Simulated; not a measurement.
An input for TaS2 alone, frozen as in the stack (TaS2 trigonal-prismatic (1H)):

Input:
```yaml
crystal:
  lattice:
    - [3.217135494, 0.0, 0.0]
    - [-1.608567747, 2.786121065, 0.0]
    - [0.0, 0.0, 27.49]
  atoms:
    - { symbol: S, position: [0.666666667, 0.333333333, 0.563581503] }
    - { symbol: Ta, position: [0.0, 0.0, 0.621472044] }
    - { symbol: S, position: [0.666666667, 0.333333333, 0.67973686] }
  symmetry: { detect: true }
basis:
  ecutwfc: 500
  ecutrho_ratio: 4
  xc_grid: 4
kpoints:
  mp_grid: { grid: [15, 15, 1] }
hamiltonian:
  xc: r2scan
  dispersion: none
  pseudopotentials: { kind: paw }
scf:
  n_extra_bands: 13
  occupations: { method: fermi_dirac, width: 0.05 }
  convergence: { dr2_threshold: 0.000000001 }
output:
  eigenvalues: true
efield:
  axis: 3
  dipole_correction: true
```

Level of theory: r2SCAN (plane waves to 500 eV, PAW). Spin–orbit coupling is left out; the runs are not spin-polarised. Its k-point mesh 15×15×1, Fermi–Dirac width 0.05 eV. A dipole correction is on.

Problem. Write the closing report of this run, without the band table and long remarks, to eight decimals at most.

Solution. 
```
SCF converged after 11 iterations
an eigenvalue changed by more than its tolerance at an iteration that met the thresholds in force, so the SCF went on 2 times, its first undamped step at …
Free energy (F): -11759.343803 eV
Harris-Foulkes:  -11759.343803 eV  (|F-HF|=4.18e-11)
Internal energy: -11759.325751 eV  (E = F + TS)
E sigma→0 (E₀):  -11759.334777 eV
Entropy (-TS):   -0.018052 eV (-6.017 meV/atom)
Fermi energy:    -2.337295 eV
Dipole field:    D = -0.000960 V/Å  (p = -0.001307 e·Å, saw-weighted, corrected)
Work function:   Φ+ = 5.9782 eV   Φ− = 5.9518 eV
Levels:          The Fermi level and band energies are counted from a zero that moves with the ramp; work functions are not
--- Per-component energies (eV) ---
  E_band       = -504.907404
  E_kinetic    = 584.252253
  E_local      = -21595.292231  (includes V_loc(G=0)·N_el)
  E_nonlocal   = 71.515170
  E_hartree    = 10479.412226
  E_xc         = -389.505105
  E_vxc        = -413.260040  (∫ρ·V_xc dr)
  E_paw        = -9642.305561  (= ΣΔE_a)
  E_vpaw       = -131.165788  (= ΣTr[D̂ρ^β])
  E_aug_tail   = 0.000085  (compensation charges beyond the density's cutoff)
  E_vtau       = 20.218794  (kinetic-family band-sum trace: ∫τ·v_τ [+ j·A + Jᵃ·Aᵃ] dr)
  E_efield     = 0.000001  (sawtooth field / dipole correction)
  E_vefield    = -0.000063  (∫n·V_field dr)
  E_ewald      = 8733.573225
  E_core_change = -0.975814  (= ΣΔE_core)
  E_smearing   = -0.018052  (= −TS)
  E_closure    = 0.000000  (closes the sum)
  Σ components = -11759.343803   (vs F -11759.343803, Δ=0.00e0)
```

Cost: roughly 40 core-seconds.
